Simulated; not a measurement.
A structure of (Ru,Os) alloy cell OsRu (hexagonal close-packed start) off equilibrium:

```yaml
crystal:
  lattice:
    - [0.00032, -4.76049, -4.32629]
    - [0.00032, 4.76049, -4.32629]
    - [5.49596, 0.00000, 4.32588]
  atoms:
    - { symbol: Os, position: [0.58268, 0.41639, 0.24959] }
    - { symbol: Os, position: [0.20805, 0.54227, 0.99953] }
    - { symbol: Ru, position: [0.70787, 0.04182, 0.00066] }
    - { symbol: Os, position: [0.33469, 0.16648, 0.75036] }
    - { symbol: Ru, position: [0.45800, 0.79117, 0.49945] }
    - { symbol: Os, position: [0.95837, 0.29097, 0.50034] }
    - { symbol: Ru, position: [0.08442, 0.91837, 0.25072] }
    - { symbol: Ru, position: [0.83281, 0.66565, 0.74936] }
    - { symbol: Os, position: [0.54227, 0.20805, 0.49953] }
    - { symbol: Os, position: [0.16648, 0.33469, 0.25036] }
    - { symbol: Ru, position: [0.66565, 0.83281, 0.24936] }
    - { symbol: Os, position: [0.29097, 0.95837, 0.00034] }
    - { symbol: Os, position: [0.41639, 0.58268, 0.74959] }
    - { symbol: Ru, position: [0.91837, 0.08442, 0.75072] }
    - { symbol: Ru, position: [0.04182, 0.70787, 0.50066] }
    - { symbol: Ru, position: [0.79117, 0.45800, 0.99945] }
```

These are r2SCAN (plane waves to 500 eV, PAW) values and carry that method's errors. Spin–orbit coupling is left out; the runs are not spin-polarised. Its k-point mesh 6×6×6, Fermi–Dirac width 0.05 eV.

### Question
What forces act on the atoms (eV/Å, in the order given), and what is the pressure?

### Answer
```csv
atom,Fx,Fy,Fz
Os1,-0.020,-0.042,0.036
Os2,0.009,-0.110,0.020
Ru3,0.002,0.024,0.026
Os4,0.001,0.127,-0.013
Ru5,0.021,0.047,0.013
Os6,-0.028,0.052,-0.047
Ru7,0.007,-0.025,-0.036
Ru8,0.007,0.005,0.000
Os9,0.009,0.110,0.020
Os10,0.001,-0.127,-0.013
Ru11,0.007,-0.005,0.000
Os12,-0.028,-0.052,-0.047
Os13,-0.020,0.042,0.036
Ru14,0.007,0.025,-0.036
Ru15,0.002,-0.024,0.026
Ru16,0.021,-0.047,0.013
```

Pressure: -10.03 GPa.
